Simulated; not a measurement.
The starting structures come from a database of crystals and need not be the phases stable at ambient conditions.

Here is the system:

```yaml
crystal:
  lattice:
    - [3.25773, 0.00000, 0.00000]
    - [-1.62887, 2.82296, 0.00000]
    - [0.00000, 0.00494, 15.46054]
  atoms:
    - { symbol: Mg, position: [0.66690, 0.33380, 0.64800] }
    - { symbol: Mg, position: [0.66660, 0.33320, 0.97920] }
    - { symbol: Mg, position: [0.00000, 0.00000, 0.81380] }
    - { symbol: Mg, position: [0.00120, 0.00240, 0.48210] }
    - { symbol: Mg, position: [0.99880, 0.99760, 0.14740] }
    - { symbol: Mg, position: [0.33320, 0.66640, 0.31390] }
    - { symbol: O, position: [0.66670, 0.33340, 0.85160] }
    - { symbol: O, position: [0.66770, 0.33540, 0.52040] }
    - { symbol: O, position: [0.99970, 0.99940, 0.01840] }
    - { symbol: O, position: [0.00010, 0.00020, 0.68600] }
    - { symbol: O, position: [0.00000, 0.00000, 0.35310] }
    - { symbol: O, position: [0.33220, 0.66440, 0.18610] }
```

Space group of this cell: Cm. The cell is taken as given.

The numbers are results of r2SCAN (plane waves, PAW), not measurements.

The current runs along the normal of the first two printed vectors; no spin-orbit coupling. Scaled by the factor s: the length along the current (ions clamped). Meshes 10×10×2 and 10×10 across the current in all rows.

| s | mean pressure (GPa) | slowest mid-gap decay constant κ (1/Å) |
|---|---|---|
| 0.97 | 4.1 | ? |
| 1.00 | 0.0 | 0.323 |
| 1.03 | -3.2 | 0.313 |

Problem. Take the slope of the slowest mid-gap decay constant κ against ln s from the two given rows, extrapolate to s = 0.97, and say what the run there gives.

Solution. Slope = (0.313 − 0.323) / ln 1.03. The line gives 0.323 + slope × ln 0.97 = 0.333 1/Å. The run gives 0.333 1/Å, which agrees with the line within what the rounding of the κ values allows, so no curvature can be read from these rows.
